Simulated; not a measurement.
We consider TeO2 (P4₁2₁2, No. 92), described by PBEsol (plane waves, PAW).

Run with plane-wave cutoff 500 eV, 8×8×6 k mesh (along the axes of the cell as run), gaussian smearing 0.02 eV, scalar-relativistic PAW data made under PBE.

Cell (relaxed at this level):

```cif
data_O8Te4
_chemical_formula_sum 'Te4 O8'
_space_group_name_H-M_alt 'P41212'
_space_group_IT_number 92
_space_group_name_Hall 'P 4abw 2nw'
_cell_length_a 4.83714
_cell_length_b 4.83714
_cell_length_c 7.46991
_cell_angle_alpha 90.000
_cell_angle_beta 90.000
_cell_angle_gamma 90.000
loop_
_atom_site_label
_atom_site_type_symbol
_atom_site_symmetry_multiplicity
_atom_site_Wyckoff_symbol
_atom_site_fract_x
_atom_site_fract_y
_atom_site_fract_z
_atom_site_occupancy
Te1 Te 4 a 0.02062 0.02062 0.00000 1
O1 O 8 b 0.14157 0.25037 0.19285 1
```

Q: Give the computed band gap.

A: 
band gap: 2.87 eV (on the SCF k mesh)

Spin–orbit coupling is not included.

Computed values are for the static lattice.
